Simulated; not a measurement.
# (Hf,Y,Nb)OO: Hf6NbYO16

A 24-atom cell of (Hf,Y,Nb)OO started in the polar orthorhombic (Pca2_1) structure, site fractions Hf 0.750, Y 0.125, Nb 0.125, short-range order -0.23 in the first shell of the mixed sites (0 is random, a negative value favours unlike neighbours), space group P1 at the end.

Values marked by level come from PBE (plane waves to 420 eV, PAW); PBE with spin-orbit coupling (plane waves to 420 eV, PAW). Geometries and values that name no level are of the first. Values not marked SOC have no spin–orbit coupling; the runs are not spin-polarised; PBE gaps are too small against experiment. Its k-point mesh 4×4×4, Fermi–Dirac width 0.01 eV.

- volume per atom: 11.57 Å³
- Hf–O bonds: 2.173 Å on average, from 2.001 to 2.427 (42)
- O–Y distances, counting one long contact of 3.091 Å that is hardly a bond: 2.411 Å on average, from 2.193 to 3.091 (8)
- Nb–O bonds: 2.087 Å on average, from 1.904 to 2.284 (7)
- PBE gap over the mesh and a search of the zone: 3.17 eV
- PBE+SOC gap over the mesh and listed points off it: 3.17 eV

```yaml
crystal:
  lattice:
    - [-0.01317, 5.07702, 5.11822]
    - [0.01440, -5.10389, 5.14493]
    - [5.32691, -5.10484, 0.01399]
  atoms:
    - { symbol: Hf, position: [0.26220, 0.96446, 0.03507] }
    - { symbol: Hf, position: [0.77003, 0.47616, 0.03049] }
    - { symbol: Hf, position: [0.22074, 0.50994, 0.97456] }
    - { symbol: Hf, position: [0.71522, 0.02467, 0.96527] }
    - { symbol: Y, position: [0.73378, 0.99968, 0.47424] }
    - { symbol: Nb, position: [0.23919, 0.50539, 0.47275] }
    - { symbol: Hf, position: [0.75849, 0.48405, 0.53634] }
    - { symbol: Hf, position: [0.24771, 0.99339, 0.52576] }
    - { symbol: O, position: [0.38388, 0.97539, 0.35130] }
    - { symbol: O, position: [0.92033, 0.47710, 0.36997] }
    - { symbol: O, position: [0.21624, 0.65409, 0.61739] }
    - { symbol: O, position: [0.74436, 0.16636, 0.65806] }
    - { symbol: O, position: [0.54562, 0.37045, 0.13367] }
    - { symbol: O, position: [0.03799, 0.82128, 0.13516] }
    - { symbol: O, position: [0.10376, 0.29245, 0.86421] }
    - { symbol: O, position: [0.59318, 0.80362, 0.84799] }
    - { symbol: O, position: [0.84776, 0.62811, 0.74032] }
    - { symbol: O, position: [0.33637, 0.16211, 0.71321] }
    - { symbol: O, position: [0.90056, 0.09467, 0.25316] }
    - { symbol: O, position: [0.39694, 0.58268, 0.29632] }
    - { symbol: O, position: [0.13883, 0.85897, 0.78611] }
    - { symbol: O, position: [0.59221, 0.38729, 0.76890] }
    - { symbol: O, position: [0.61365, 0.85691, 0.21487] }
    - { symbol: O, position: [0.13294, 0.36278, 0.23488] }
```
